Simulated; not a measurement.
The parent structure is BaBrF in the PbFCl type structure (space group P4/nmm, No. 129; a = 4.493 Å, c = 7.495 Å; a model cell). Axes: x, y, z lie along a, b, c of the conventional cell.

Computed with PBE-D3(BJ), without spin-orbit coupling.

Base values:

- Electron mass: 0.95 mₑ along c, 0.44 mₑ across (at Γ)
- Gap character: direct at Γ

Perturbation: the symmetric strain tensor [0.0068 0.0049 0.0011; 0.0049 -0.0215 0.0069; 0.0011 0.0069 -0.0118], atoms relaxed at fixed cell.

Task: Predict the new electron mass, largest internal atomic displacement, gap character and energy relative to the base.

Result: The electron mass goes from 0.95 mₑ along c, 0.44 mₑ across (at Γ) to 0.44 mₑ along x, 0.41 mₑ along y, 0.93 mₑ along z (at Γ); the largest internal atomic displacement amounts to 0.017 Å; the gap character is still direct at Γ; the energy rises by 4.2 meV/atom.

Masses are band curvatures over ±0.01 Å⁻¹ around the edge. Whether these cells are dynamically stable was not tested. k-point labels follow each cell's own Brillouin zone.
